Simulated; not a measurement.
Band offset of AlAs/GaP (111) on GaP by the potential line-up, from a (111) superlattice of 4 double layers of AlAs and 5 of GaP (both in the zinc blende type), in-plane lattice that of GaP; the cell holds Al4As4Ga5P5. Offsets are the edge of GaP less that of AlAs.

Levels used, each named beside its values: PBE (plane waves to 420 eV, PAW); HSE06 (plane waves to 420 eV, PAW). Geometries and values that name no level are of the first. Spin–orbit coupling is left out; PBE gaps are too small against experiment. Its k-point mesh 9×9×1, Fermi–Dirac width 0.01 eV. HSE06 ran on meshes of its own (6×6×2); its edges and gaps are taken over the mesh and over extra points off it, mostly where PBE has its edges.

```tsv
quantity (eV)	AlAs	GaP
valence edge over the bulk's mean potential (HSE06)	1.157	2.927
conduction edge over the same (HSE06)	2.890	5.277
```

In the superlattice the mean electrostatic potential energy in GaP lies -1.957 eV against that in AlAs (PBE).

**Question.** Work out the offsets and the type of alignment.

**Answer.** Valence: 2.927 − (1.157) + (-1.957) = -0.19 eV. Conduction: 5.277 − (2.890) + (-1.957) = +0.43 eV. The junction is type I (straddling).
